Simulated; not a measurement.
Abridged output:

```
Relaxation: its limit of steps is 50 (relax.max_steps)
Pseudopotential: B, paw, valence charge 3
Pseudopotential: N, paw, valence charge 5
Crystal: 4 atoms, lattice volume = 35.340 Å³
Basis set: ecut = 420 eV, 685 PW (Γ), exchange–correlation on 36×36×90 points (8 copies of the dense FFT grid, shifted against one another)
Bands: 12, of which v1, the nominal top of the filled ones, is band 8 counted from 1 (7 counted from 0)
Symmetry: 8 space group operations
k-points: 192 of 1125
Functional: x = pbe(κ = 0.804, μ = 0.2195149727645171), c = pbe(β = 0.06672455060314922)
SCF iter   1: F=—  HF=-1085.336342 eV  |F-HF|=—  |Δ(HF+E_count)|=         —  Δρ=1.48e-3  dr2=2.53e-4  ethr=1.77e-3  ⟨swp⟩=6.6  Hψ=14283  notcnv=0
SCF iter   2: F=—  HF=-1085.337397 eV  |F-HF|=—  |Δ(HF+E_count)|=   1.06e-3  Δρ=7.46e-4  dr2=4.67e-5  ethr=1.58e-6  ⟨swp⟩=2.3  Hψ=5366  notcnv=0
SCF 1 converged in 6 iterations: F = -1085.337781 eV  dr2 = 8.21e-11
relax step   1: F+E_penalty+E_count = -1085.33778052 eV  Δ(F+E_penalty+E_count) = +0.000e0 eV  max|allowed force component| = 2.560e-1 eV/Å  Δτ_max = 0.0000 Å  (6 SCF iters, accepted)
Crystal: 4 atoms, lattice volume = 35.340 Å³
SCF iter   1: F=—  HF=-1085.339510 eV  |F-HF|=—  |Δ(HF+E_count)|=         —  Δρ=4.77e-3  dr2=3.39e-3  ethr=2.08e-5  ⟨swp⟩=1.5  Hψ=10386  notcnv=0
SCF iter   2: F=—  HF=-1085.338813 eV  |F-HF|=—  |Δ(HF+E_count)|=   6.97e-4  Δρ=2.24e-3  dr2=6.14e-4  ethr=2.08e-5  ⟨swp⟩=1.2  Hψ=2464  notcnv=0
SCF 2 converged in 7 iterations: F = -1085.338747 eV  dr2 = 2.35e-11
relax step   2: F+E_penalty+E_count = -1085.33874690 eV  Δ(F+E_penalty+E_count) = -9.664e-4 eV  max|allowed force component| = 1.580e-1 eV/Å  Δτ_max = 0.0168 Å  (7 SCF iters, accepted)
Crystal: 4 atoms, lattice volume = 35.340 Å³
SCF iter   1: F=—  HF=-1085.339376 eV  |F-HF|=—  |Δ(HF+E_count)|=         —  Δρ=8.49e-4  dr2=1.33e-4  ethr=4.60e-6  ⟨swp⟩=2.0  Hψ=7673  notcnv=0
SCF iter   2: F=—  HF=-1085.339329 eV  |F-HF|=—  |Δ(HF+E_count)|=   4.69e-5  Δρ=3.11e-4  dr2=1.44e-5  ethr=8.31e-7  ⟨swp⟩=2.0  Hψ=5007  notcnv=0
SCF 3 converged in 6 iterations: F = -1085.339322 eV  dr2 = 1.12e-11
relax step   3: F+E_penalty+E_count = -1085.33932215 eV  Δ(F+E_penalty+E_count) = -5.752e-4 eV  max|allowed force component| = 2.424e-3 eV/Å  Δτ_max = 0.0033 Å  (6 SCF iters, accepted)
SCF converged after 6 iterations
Free energy (F): -1085.339322 eV
Internal energy: -1085.339322 eV  (E = F + TS)
E sigma→0 (E₀):  -1085.339322 eV
Fermi energy:    7.145055 eV
  E_disp       = -0.576625  (pairwise vdW)
--- Forces (eV/Å), atoms counted from 1 ---
  atom   1  B      0.00000000     0.00242415     0.00000000
  atom   2  B      0.00000000    -0.00242415     0.00000000
  atom   3  N      0.00000000    -0.00232978     0.00000000
  atom   4  N      0.00000000     0.00232978     0.00000000
--- Stress (GPa, compression-positive) ---
       16.595446       0.000000       0.000000
        0.000000       3.837366       0.000000
        0.000000       0.000000      -0.050821
  P = ⅓ Tr σ = 6.7940 GPa (67.940 kbar)
--- Relaxed structure (3 steps of the walk, 3 accepted, 0 SCFs on fresh bases) ---
  atoms:
    - { symbol: B, position: [0.669281381818323, 0.3385627636366457, 0.7500000000000001] }
    - { symbol: B, position: [0.33071861818167714, 0.6614372363633545, 0.25000000000000006] }
    - { symbol: N, position: [0.33730951691223365, 0.6746190338244675, 0.7500000000000001] }
    - { symbol: N, position: [0.6626904830877665, 0.32538096617553264, 0.25000000000000006] }
```

**Question.** What was computed, and what are the main results?

**Answer.** BN, 4 atoms in the cell, with DFT with PBE-D3(BJ), PAW potentials and a 420 eV plane-wave cutoff, no SOC. The last SCF converged to F = -1085.339322 eV, or -271.3348 eV per atom, at a pressure of 6.79 GPa. The total energy compares only with runs of the same code, potentials and settings.

The cells carry an imposed strain or load. No phonon test of stability was made. The cell was made from BN (space group P6_3/mmc, No. 194; layered, stacked along the Cartesian z axis) by this change: uniaxial strain ε_xx = −1.80 %.

Keys are those of the program.
